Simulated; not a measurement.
Worked sum: reaction energy

Consider the reaction energy. Reaction: Si (diamond) + 4 CuCl (zinc blende) → 4 Cu (fcc) + SiCl4 (gas). A negative value means that the right-hand side lies lower.

CuCl (zinc blende, F-43m), 2 atoms in the cell; spin state with PBE: run without spin. Conventional cell: a = b = c = 5.4214 Å, α = β = γ = 90.00°.

Setting: static, neutral cells (PAW) whose structures rest at the PBE level. The program runs with its PAW set soft_1. A dispersion term (D3(BJ), or D4 for r2SCAN) was computed beside these levels and is taken off wherever the name lacks it. Space groups of crystals are read within 0.01 Å. The d electrons get no Hubbard U.

Total energies of the cells in eV, at zero smearing width. They compare only within one column; the weights balance every element.

| cell | atoms | weight | PBE |
|---|---|---|---|
| Cu (fcc) | 1 | +8 | -6625.18400 |
| Si (diamond) | 2 | −1 | -1271.62301 |
| CuCl (zinc blende) | 2 | −8 | -7705.43891 |
| SiCl4 (gas) | 5 | +2 | -4960.03629 |

PBE: 8 × (-6625.18400) − (-1271.62301) − 8 × (-7705.43891) + 2 × (-4960.03629) = -6.410 eV; dividing by 2 gives -3.21 eV.

What follows from the PBE value: Per mole of the reaction as written, -3.205 eV × 96.485 = -309.2 kJ.
